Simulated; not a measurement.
A structure of AlN-ML on SiC-ML (facing N atop Si, held by symmetry; SiC-ML and AlN-ML a predicted or substrate-bound sheet, here free; layers strained to one cell) off equilibrium:

```
CELL_PARAMETERS angstrom
      3.09123     0.00000     0.00000
     -1.54562     2.67709     0.00000
      0.00000     0.00000    21.35000
ATOMIC_POSITIONS crystal
  Si 0.33333 0.66667 0.42155
  C  0.66667 0.33333 0.42155
  Al 0.00000 0.00000 0.57845
  N  0.33333 0.66667 0.57845
```

The numbers are results of PBE+D3(BJ) (plane waves to 420 eV, PAW), not measurements. Spin–orbit coupling is left out. Its k-point mesh 12×12×1, Fermi–Dirac width 0.01 eV. A dipole correction is on.

Q: What forces act on the atoms (eV/Å, in the order given)?

A: 
```tsv
atom	Fx	Fy	Fz
Si1	0.000	0.000	0.194
C2	0.000	0.000	-0.090
Al3	0.000	0.000	-0.187
N4	0.000	0.000	0.084
```
